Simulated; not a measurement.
**A computed series for Si: response to strain**

Base system: Si in the diamond structure (space group Fd-3m, No. 227).

```
Si
1.0
    0.00000     2.73515     2.73515
    2.73515     0.00000     2.73515
    2.73515     2.73515     0.00000
Si
2
Direct
  0.00000   0.00000   0.00000
  0.25000   0.25000   0.25000
```

Cartesian axes are those of the cell as printed.

Strains are applied to the cell and any free atomic positions relax.

The values are results of PBE (PAW, spin-orbit coupling left out), not measurements.

Notes on the quantities. energy relative to the base: free energy F; pressure: mean of the normal stresses, compression positive.

```json
[
 {"change": "base", "energy relative to the base": "0 meV/atom", "band gap": "0.61 eV", "pressure": "0.00 GPa"},
 {"change": "uniaxial strain ε_zz = −2.50 %", "energy relative to the base": "[?]", "band gap": "0.30 eV", "pressure": "2.35 GPa"},
 {"change": "uniaxial strain ε_zz = −1.50 %", "energy relative to the base": "+2.2 meV/atom", "band gap": "[?]", "pressure": "1.37 GPa"},
 {"change": "uniaxial strain ε_zz = −1.00 %", "energy relative to the base": "+1.0 meV/atom", "band gap": "0.49 eV", "pressure": "0.90 GPa"},
 {"change": "uniaxial strain ε_zz = −0.50 %", "energy relative to the base": "+0.2 meV/atom", "band gap": "0.55 eV", "pressure": "0.44 GPa"},
 {"change": "uniaxial strain ε_zz = +0.50 %", "energy relative to the base": "+0.2 meV/atom", "band gap": "0.60 eV", "pressure": "-0.44 GPa"},
 {"change": "uniaxial strain ε_zz = +1.00 %", "energy relative to the base": "+1.0 meV/atom", "band gap": "0.58 eV", "pressure": "-0.87 GPa"},
 {"change": "uniaxial strain ε_zz = +1.50 %", "energy relative to the base": "+2.2 meV/atom", "band gap": "0.56 eV", "pressure": "-1.29 GPa"},
 {"change": "uniaxial strain ε_zz = +2.50 %", "energy relative to the base": "[?]", "band gap": "0.53 eV", "pressure": "-2.10 GPa"},
 {"change": "uniaxial strain ε_zz = +3.00 %", "energy relative to the base": "+8.6 meV/atom", "band gap": "0.51 eV", "pressure": "-2.48 GPa"}
]
```

Q: Complete the table.

A: 
- uniaxial strain ε_zz = −2.50 %, energy relative to the base: +6.2 meV/atom
- uniaxial strain ε_zz = −1.50 %, band gap: 0.43 eV
- uniaxial strain ε_zz = +2.50 %, energy relative to the base: +6.0 meV/atom

Whether these cells are dynamically stable was not tested.
